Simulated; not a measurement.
The parent structure is Cs in the bcc (W type) structure (space group Im-3m, No. 229; a = 6.011 Å).

The other end (x = 1) is Na in the bcc (W type) structure (space group Im-3m, No. 229): 36.24 Å³/atom, gap zero.

Calculations: PBEsol (plane waves to 420 eV, PAW, without spin-orbit coupling).

Now apply this change: a fraction x = 0.75 of the Cs sites is given to Na, ordered in a cell of 4 atoms (starting symmetry P2/m) and fully relaxed.

Starting cell:

```xyz
4
Lattice="-2.3858 2.3858 2.3858 4.7717 4.7717 0.0000 -2.3858 2.3858 -7.1575" Properties=species:S:1:pos:R:3 pbc="T T T"
Na     0.0000     0.0000     0.0000
Cs    -2.3858     2.3858    -2.3858
Na     0.0000     4.7717    -4.7717
Na     0.0000     4.7717     0.0000
```

Problem. How does this affect the deviation of the volume from the linear and mixing energy?

Solution. The deviation of the volume from the linear (Vegard-type) interpolation is -7.3 %; the mixing energy is +0.04 eV/atom (to 0.01 eV only: unlike meshes or grids).

These are small ordered cells, not random alloys; other orderings at the same x differ. No phonon test of stability was made. The final runs are not spin-polarised. Under x(Na) = 0.75, 4 atoms, P2/m the cell changed shape so far that it is another structure.

The program is a code for electronic structure.
